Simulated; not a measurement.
The (111) face of diamond can be cut between different planes. Symmetric, stoichiometric slabs, bare and without spin polarisation, relaxed in the 1x1 cell (5.5 Å²), which leaves no room for the 2x1 reconstruction: top plane C, 0.52 Å over the next in the ideal cut; top plane C, 1.55 Å over the next in the ideal cut.

Level of theory: PBE (plane waves to 420 eV, PAW).

### Question
Order them by surface energy (lowest first) at the level PBE.

### Answer
the cut with an outer spacing of 0.52 Å (5.67 J/m²), the cut with an outer spacing of 1.55 Å (12.37 J/m²)
